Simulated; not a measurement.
The work function (top / bottom face where they differ) in a series of structures.

Cell A: a sheet of composition Os2 laid out as a (0001) plane of Os (hcp, P6₃/mmc), 2 atoms, hexagonal cell of 2.75 Å (6.6 Å²), symmetry P-3m1, 2.0 Å thick under 16 Å of vacuum, in-plane vectors held at the crystal's; planes from bottom to top: Os × 2; all atoms within 0.5 Å of the crystal's sites, so no reconstruction; a model cell; spin state with PBE: run without spin, k-point mesh 19×19×1.
```xyz
2
Lattice="2.7546 0.0000 0.0000 1.3773 2.3856 0.0000 0.0000 0.0000 18.1784" Properties=species:S:1:pos:R:3 pbc="T T T"
Os     2.7546     1.5904     8.0770
Os     0.0000     0.0000    10.1014
```

Cell B: a slab of Os (hcp, P6₃/mmc) cut along (0001), 4 atoms, hexagonal cell of 2.75 Å (6.6 Å²), symmetry P-3m1, 6.4 Å thick under 16 Å of vacuum, in-plane vectors held at the crystal's; planes from bottom to top: Os × 4; all atoms within 0.5 Å of the crystal's sites, so no reconstruction; spin state with PBE: run without spin, k-point mesh 19×19×1.
```
CELL_PARAMETERS angstrom
      2.75460     0.00000     0.00000
      1.37730     2.38555     0.00000
      0.00000     0.00000    22.53522
ATOMIC_POSITIONS crystal
  Os 0.66667 0.66667 0.35825
  Os 0.00000 0.00000 0.45158
  Os 0.66667 0.66667 0.54842
  Os 0.00000 0.00000 0.64175
```

Cell C: a slab of Os (hcp, P6₃/mmc) cut along (0001), 8 atoms, hexagonal cell of 2.75 Å (6.6 Å²), symmetry P-3m1, 15.1 Å thick under 16 Å of vacuum, in-plane vectors held at the crystal's; planes from bottom to top: Os × 8; all atoms within 0.5 Å of the crystal's sites, so no reconstruction; spin state with PBE: run without spin, k-point mesh 19×19×1.
```yaml
crystal:
  lattice:
    - [2.75460, 0.00000, 0.00000]
    - [1.37730, 2.38555, 0.00000]
    - [0.00000, 0.00000, 31.24884]
  atoms:
    - { symbol: Os, position: [0.66667, 0.66667, 0.25878] }
    - { symbol: Os, position: [0.00000, 0.00000, 0.32576] }
    - { symbol: Os, position: [0.66667, 0.66667, 0.39544] }
    - { symbol: Os, position: [0.00000, 0.00000, 0.46542] }
    - { symbol: Os, position: [0.66667, 0.66667, 0.53458] }
    - { symbol: Os, position: [0.00000, 0.00000, 0.60456] }
    - { symbol: Os, position: [0.66667, 0.66667, 0.67424] }
    - { symbol: Os, position: [0.00000, 0.00000, 0.74122] }
```

Cell D: a slab of Os (hcp, P6₃/mmc) cut along (0001), 16 atoms, hexagonal cell of 2.75 Å (6.6 Å²), symmetry P-3m1, 32.5 Å thick under 16 Å of vacuum, in-plane vectors held at the crystal's; planes from bottom to top: Os × 16; all atoms within 0.5 Å of the crystal's sites, so no reconstruction; spin state with PBE: run without spin, k-point mesh 19×19×1.
```yaml
crystal:
  lattice:
    - [2.75460, 0.00000, 0.00000]
    - [1.37730, 2.38555, 0.00000]
    - [0.00000, 0.00000, 48.67609]
  atoms:
    - { symbol: Os, position: [0.66667, 0.66667, 0.16657] }
    - { symbol: Os, position: [0.00000, 0.00000, 0.20955] }
    - { symbol: Os, position: [0.66667, 0.66667, 0.25422] }
    - { symbol: Os, position: [0.00000, 0.00000, 0.29926] }
    - { symbol: Os, position: [0.66667, 0.66667, 0.34376] }
    - { symbol: Os, position: [0.00000, 0.00000, 0.38832] }
    - { symbol: Os, position: [0.66667, 0.66667, 0.43306] }
    - { symbol: Os, position: [0.00000, 0.00000, 0.47770] }
    - { symbol: Os, position: [0.66667, 0.66667, 0.52230] }
    - { symbol: Os, position: [0.00000, 0.00000, 0.56694] }
    - { symbol: Os, position: [0.66667, 0.66667, 0.61168] }
    - { symbol: Os, position: [0.00000, 0.00000, 0.65624] }
    - { symbol: Os, position: [0.66667, 0.66667, 0.70074] }
    - { symbol: Os, position: [0.00000, 0.00000, 0.74578] }
    - { symbol: Os, position: [0.66667, 0.66667, 0.79045] }
    - { symbol: Os, position: [0.00000, 0.00000, 0.83343] }
```

All numbers come from an electronic-structure code, plane waves with PAW, the program's default PAW set, cutoff 420 eV. The structures are at rest with PBE, within the held lattices. Neutral cells; Fermi-Dirac smearing of at most 0.10 eV in the solids, energies taken to zero width. Cells are local rest points, mostly with their start's symmetry. The runs are scalar-relativistic, without spin-orbit coupling. Values are for these cell sizes. A dispersion term ran beside these levels; it doesn't touch the electrons. Vacuum level less Fermi level; the slabs are metallic.

Q: Predict the work function (top / bottom face where they differ) (eV) of each cell with PBE.

A: 
```csv
system,PBE
A,5.08
B,5.31
C,5.28
D,5.29
```

With PBE the top face's value is lowest for A and highest for B.
